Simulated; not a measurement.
Start from TiSi$_{2}$ (space group Fddd, No. 70; a = 4.8062 Å, b = 8.2647 Å, c = 8.5654 Å).

(Cell as relaxed with PBE.)

Levels (PAW): PBE (420 eV, without spin-orbit coupling); PBEsol (420 eV, scalar-relativistic without spin-orbit coupling).

Each level relaxes its own structure.

```json
[
 {"base": "volume per atom", "PBE": "14.18 Å³", "PBEsol": "13.79 Å³"},
 {"base": "band gap", "PBE": "zero", "PBEsol": "zero"}
]
```

Now apply this change: every Si is replaced by Ge; the structure is relaxed again.

```json
[
 {"quantity": "volume per atom", "PBE": "16.16 Å³", "PBEsol": "…"},
 {"quantity": "band gap", "PBE": "zero", "PBEsol": "…"}
]
```

Problem. Predict the PBEsol column.

Solution. 
- volume per atom, PBEsol: 15.49 Å³
- band gap, PBEsol: zero

PBE's volume per atom lies 0.67 Å³ above PBEsol's (4.3 %); the two agree on the band gap. Neither level is exact; PBEsol is the comparison here, not a measurement.

No phonon test of stability was made. All final runs are without spin polarisation.
